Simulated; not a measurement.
Cell and atoms of amorphous Si$_{40}$C$_{24}$:

```xyz
64
Lattice="9.4843 0.0183 0.0525 0.0183 9.2179 -0.0194 0.0525 -0.0194 8.9649" Properties=species:S:1:pos:R:3 pbc="T T T"
Si     3.8891     7.7344     3.2780
Si     0.1504     8.5493     8.4605
Si     1.5848     1.7533     7.7629
Si     8.6261     3.3980     2.8218
Si     3.7134     2.7548     0.0512
Si     1.5363     5.7485     1.0112
Si     4.4364     5.5368     7.7253
Si     0.9905     4.2242     8.3164
Si     1.9878     0.2252     1.2975
Si     6.2424     4.2196     0.9183
Si     8.9582     4.4374     5.7664
Si     3.5628     4.8967     2.0919
Si     5.5972     0.2830     0.2872
Si     5.0681     4.6470     4.7704
Si     2.8963     3.1788     6.4280
Si     5.9253     2.9368     7.1480
Si     4.1866     7.4626     0.2481
Si     7.8093     0.7982     5.2676
Si     5.6464     7.6050     5.8298
Si     9.0098     6.4692     1.7769
Si     8.8229     7.3536     5.4583
Si     8.0066     1.9255     7.2408
Si     7.4517     3.0383     4.8254
Si     8.5130     1.7497     0.5410
Si     8.5826     8.4655     2.7208
Si     5.8801     0.7861     4.0710
Si     6.9581     5.7562     3.8807
Si     0.9412     2.9416     5.0322
Si     1.2586     3.0898     1.6608
Si     4.6075     0.4501     6.6559
Si     2.7379     8.5505     7.0649
Si     7.4466     8.2864     8.2311
Si     2.5245     3.4898     3.5766
Si     3.0417     1.2423     4.0241
Si     5.8135     1.9210     2.0463
Si     2.8754     6.7961     5.3682
Si     1.0171     6.5707     6.7862
Si     7.5730     5.7796     7.8028
Si     1.0518     0.6073     5.2085
Si     6.2492     6.4520     1.6896
C      2.5348     8.0991     8.9176
C      2.1892     1.8983     0.5489
C      9.3124     5.2420     7.3599
C      6.1034     4.5946     8.0260
C      1.4198     7.1007     8.6061
C      8.6002     5.2410     3.0942
C      4.5704     1.5673     5.1193
C      4.6425     2.9900     5.6675
C      3.1028     0.0292     2.6963
C      9.4475     0.2775     1.2994
C      8.7480     5.7474     4.5003
C      3.0247     4.2274     7.9661
C      7.2935     7.2527     6.6124
C      9.1260     8.9175     4.4651
C      7.6083     6.7450     0.4448
C      9.4920     2.6529     8.1419
C      4.5268     6.0471     5.9369
C      1.0891     0.1766     7.0425
C      4.6611     3.4100     1.5114
C      4.3755     6.5501     1.8822
C      6.7732     7.5760     3.1447
C      7.3884     2.8477     1.5125
C      4.9626     1.6055     8.0951
C      5.6176     8.1454     3.9872
```

Method: PBE, scalar-relativistic without spin-orbit coupling (plane waves to 420 eV, PAW).

A CHGNet melt-quench gave the starting glass, which DFT then relaxed. The hot cell started wider than the set density and was brought back towards it in steps. It is the lowest in DFT energy of 2 quenches. It is a model cell: composition and starting density were chosen by hand, and all elements were melted together. No dispersion term was used. A short ab initio anneal came between quench and relaxation. Its density started from a set value of 2.99 and ended at 2.99 g/cm³. The simulated quench (nominally 1100 K/ps over its main leg) is rapid and tends to freeze in more defects than a deposited or slowly cooled glass has. Values belong to this one cell and scatter from quench to quench. The volume was held where the preparation left it and the shape relaxed, at a PBE pressure of 9.2 GPa. Stress components on the final sampling reach 9.4 GPa. On a 2×2×2 Γ-centred mesh force components of up to 0.35 eV/Å stay, since the relaxation ran on one k-point at (1/4, 1/4, 1/4).

Neighbours within Si-Si 2.56 Å, Si-C 2.20 Å, C-C 1.74 Å count as bonded.

Task: Give the coordination numbers, mean bond lengths and angles.

Result: 
```json
{
 "Mean coordination of Si": "4.03 (3 with 3, 33 with 4, 4 with 5)",
 "Mean coordination of C": "3.96 (1 with 3, 23 with 4)",
 "Mean Si-C bond": "1.896 Å (spread 0.050 Å, 87 counted)",
 "Mean Si-Si bond": "2.348 Å (spread 0.083 Å, 37 counted)",
 "Mean C-C bond": "1.524 Å (spread 0.014 Å, 4 counted)",
 "Bond angle at Si": "mean 107.3°, spread 18.9°",
 "Bond angle at C": "mean 109.0°, spread 13.9°"
}
```

Task: Which atoms depart from the most common coordination of their element?

Result: Si14 has 3 (C57 1.90 Å, C48 1.93 Å, Si27 2.37 Å); Si23 has 3 (Si11 2.26 Å, Si18 2.31 Å, Si4 2.35 Å); Si27 has 5 (C46 1.89 Å, C51 1.89 Å, C61 1.97 Å, Si14 2.37 Å, Si40 2.41 Å); Si29 has 3 (C42 1.88 Å, Si33 2.33 Å, Si4 2.41 Å; Si8 at 2.60 Å just beyond); Si32 has 5 (C53 1.93 Å, C55 1.97 Å, Si2 2.22 Å, Si13 2.37 Å, Si38 2.55 Å); Si38 has 5 (C55 1.87 Å, C43 1.87 Å, C44 1.90 Å, C53 1.91 Å, Si32 2.55 Å); Si40 has 5 (C55 1.87 Å, C60 1.89 Å, C61 1.91 Å, Si10 2.36 Å, Si27 2.41 Å); C49 has 3 (Si9 1.80 Å, Si34 1.80 Å, Si1 1.80 Å).
